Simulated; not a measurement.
**Stackings of PtS2 on PtS2**

Shifts are of the upper layer in fractions of its own cell; each row is held in its registry by symmetry or ends near it. Energies are over the lowest of these four stackings; the parallel stacking without shift, which is that of bulk 1T PtS2, is not among them, so the zero need not be the ground state. The vacuum step is the top level less the bottom one. Sheets (PtS2 octahedral (1T)).

Values marked by level come from PBE+D3(BJ) (plane waves to 420 eV, PAW); PBE (plane waves to 420 eV, PAW); r2SCAN (plane waves to 500 eV, PAW). Geometries and values that name no level are of the first. Scalar-relativistic, without spin–orbit coupling; PBE gaps are too small against experiment. A dipole correction is on.

```json
[
 {"registry and contact": "antiparallel, no shift; facing S atop S", "space group": "P-6m2", "spacing (Å)": "3.53", "energy over the lowest (meV/Å²)": "12.9", "vacuum step (eV)": "0.00", "PBE gap (eV)": "1.39"},
 {"registry and contact": "antiparallel, shifted by (1/3,2/3); facing atoms over hollows or bridges", "space group": "P3m1", "spacing (Å)": "2.67", "energy over the lowest (meV/Å²)": "0.0", "vacuum step (eV)": "-0.12", "PBE gap (eV)": "1.11"},
 {"registry and contact": "parallel, shifted by (1/3,2/3); facing atoms over hollows or bridges", "space group": "P-3m1", "spacing (Å)": "2.89", "energy over the lowest (meV/Å²)": "3.4", "vacuum step (eV)": "0.00", "PBE gap (eV)": "1.24"},
 {"registry and contact": "parallel, shifted by (2/3,1/3); facing S atop S", "space group": "P-3m1", "spacing (Å)": "3.51", "energy over the lowest (meV/Å²)": "12.4", "vacuum step (eV)": "0.00", "PBE gap (eV)": "1.37"}
]
```
